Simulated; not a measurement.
Starting structure for a constructed model of the (0001) surface of hcp Hf, a layer of Cu in place of the second plane (bottom of the slab: a bare face, its two planes held).

```yaml
crystal:
  lattice:
    - [3.20485, 0.00000, 0.00000]
    - [-1.60243, 2.77549, 0.00000]
    - [0.00000, 0.00000, 28.50000]
  atoms:
    - { symbol: Hf, position: [0.66667, 0.33333, 0.28680] }
    - { symbol: Hf, position: [0.33333, 0.66667, 0.37570] }
    - { symbol: Hf, position: [0.66667, 0.33333, 0.46460] }
    - { symbol: Hf, position: [0.33333, 0.66667, 0.55350] }
    - { symbol: Cu, position: [0.66667, 0.33333, 0.63335] }
    - { symbol: Hf, position: [0.33333, 0.66667, 0.71320] }
```

Method: PBE (plane waves to 420 eV, PAW).

Model: 6-atom slab, 12.2 Å thick at the start, 13x13x1 mesh, Fermi-Dirac 0.1 eV, dipole correction, 2 atoms held, the rest relaxed; held to the start's symmetry, so lower structures may exist; no spin, no spin-orbit, no U. Held atoms (counted from 1): 1, 2.

Q: Which atoms move most when this structure relaxes, how far, and what energy is gained?

A: the energy falls by 0.13 eV. It is one candidate, not shown to be the stable structure of the face. Moves over a fifth of the largest (Å, atoms counted from 1):

| atom | Δx | Δy | Δz |
|---|---|---|---|
| Hf6 | 0.00 | 0.00 | -0.34 |
| Cu5 | 0.00 | 0.00 | -0.12 |
| Hf3 | 0.00 | 0.00 | 0.08 |

Path of the relaxation:

| step | E − E_final (eV) | largest force component (eV/Å) |
|---|---|---|
| 1 | 0.129 | 0.658 |
| 2 | 0.013 | 0.182 |
| 3 | 0.000 | 0.043 |
| 4 | 0.000 | 0.007 |
